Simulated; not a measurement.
Parameter sweep on SiNi (Pnma, 8 atoms in the cell)

```
CELL_PARAMETERS angstrom
      5.29992     0.00000     0.00000
      0.00000     3.21558     0.00000
      0.00000     0.00000     5.96888
ATOMIC_POSITIONS crystal
  Ni 0.50560 0.25000 0.69520
  Ni 0.00560 0.25000 0.80480
  Ni 0.49440 0.75000 0.30480
  Ni 0.99440 0.75000 0.19520
  Si 0.68790 0.25000 0.06960
  Si 0.18790 0.25000 0.43040
  Si 0.31210 0.75000 0.93040
  Si 0.81210 0.75000 0.56960
```
Moments meant for the start (each program seeds them in its own way; μB, in the order of the atoms Ni Ni Ni Ni Si Si Si Si): 2.0 2.0 2.0 2.0 0.0 0.0 0.0 0.0.

Base run A: PBEsol, default PAW files made with PBE, self-consistent single point.

Its settings: basis.ecutwfc = 420 eV; kpoints.mp_grid.grid = 4 7 4; kpoints.mp_grid.shift = 0.5 0.5 0.5; hamiltonian.xc = pbesol; hamiltonian.pseudopotentials = {kind: paw} (the program's default PAW files); magnetization.spin_polarized = true; scf.occupations.method = cold; scf.occupations.width = 0.2 eV.

The starting cell was generated: these elements placed on a structure prototype, without a prior relaxation; it need not be a known phase or ordering of this composition. The starting moments vanished: the run ended non-magnetic, which need not be the lowest state. The program warned that a starting moment was not kept. In the base run, with a pressure of about -11 GPa the cell is away from its equilibrium volume at this level. The program's pressure includes its estimate of the finite-basis (Pulay) stress.

ΔF is the free energy per atom less that of run A. 

These are the values that this program gave, and no reference. All runs use the same k-mesh, whose convergence was not tested, so small differences between them, also in single stress components, may come from the mesh.

```json
[
 {"run": "A", "scf.occupations.method, scf.occupations.width": "cold, 0.2 eV", "ΔF (meV/atom)": "0.00", "pressure (GPa)": "-10.92", "largest force (eV/Å)": "0.174", "TS (meV/atom)": "2.8"},
 {"run": "B", "scf.occupations.method, scf.occupations.width": "gaussian, 0.1 eV", "ΔF (meV/atom)": "-0.35", "pressure (GPa)": "-10.94", "largest force (eV/Å)": "0.178", "TS (meV/atom)": "2.5"},
 {"run": "C", "scf.occupations.method, scf.occupations.width": "gaussian, 0.3 eV", "ΔF (meV/atom)": "-9.8", "pressure (GPa)": "-10.81", "largest force (eV/Å)": "0.172", "TS (meV/atom)": "19.1"},
 {"run": "D", "scf.occupations.method, scf.occupations.width": "fermi_dirac, 0.05 eV", "ΔF (meV/atom)": "-1.19", "pressure (GPa)": "-10.92", "largest force (eV/Å)": "0.177", "TS (meV/atom)": "4.2"},
 {"run": "E", "scf.occupations.method, scf.occupations.width": "fermi_dirac, 0.3 eV", "ΔF (meV/atom)": "-57.2", "pressure (GPa)": "-10.11", "largest force (eV/Å)": "0.187", "TS (meV/atom)": "112.7"},
 {"run": "F", "scf.occupations.method, scf.occupations.width": "methfessel_paxton, 0.05 eV", "ΔF (meV/atom)": "0.73", "pressure (GPa)": "-10.96", "largest force (eV/Å)": "0.176", "TS (meV/atom)": "0.0"},
 {"run": "G", "scf.occupations.method, scf.occupations.width": "methfessel_paxton, 0.3 eV", "ΔF (meV/atom)": "-0.23", "pressure (GPa)": "-10.91", "largest force (eV/Å)": "0.173", "TS (meV/atom)": "3.2"},
 {"run": "H", "scf.occupations.method, scf.occupations.width": "cold, 0.3 eV", "ΔF (meV/atom)": "-1.53", "pressure (GPa)": "-10.92", "largest force (eV/Å)": "0.172", "TS (meV/atom)": "4.9"},
 {"run": "I", "scf.occupations.method, scf.occupations.width": "tetrahedron, default", "ΔF (meV/atom)": "-0.96", "pressure (GPa)": "-10.89", "largest force (eV/Å)": "0.159", "TS (meV/atom)": "0.4"}
]
```

Run I against A: The free energy hardly moves (within 1 meV/atom), the pressure stays near -10.89 GPa while the xx stress (positive for compression) goes from -9.97 to -8.67 GPa and the largest force goes from 0.174 to 0.159 eV/Å.

Run C against A: The free energy goes down by 9.8 meV/atom, the pressure goes from -10.92 to -10.81 GPa and the largest force hardly changes (0.174 to 0.172 eV/Å).

Run D against A: The free energy drops by 1.2 meV/atom, the pressure stays at -10.92 GPa and the largest force moves little (0.174 to 0.177 eV/Å).

Keys are those of the program.
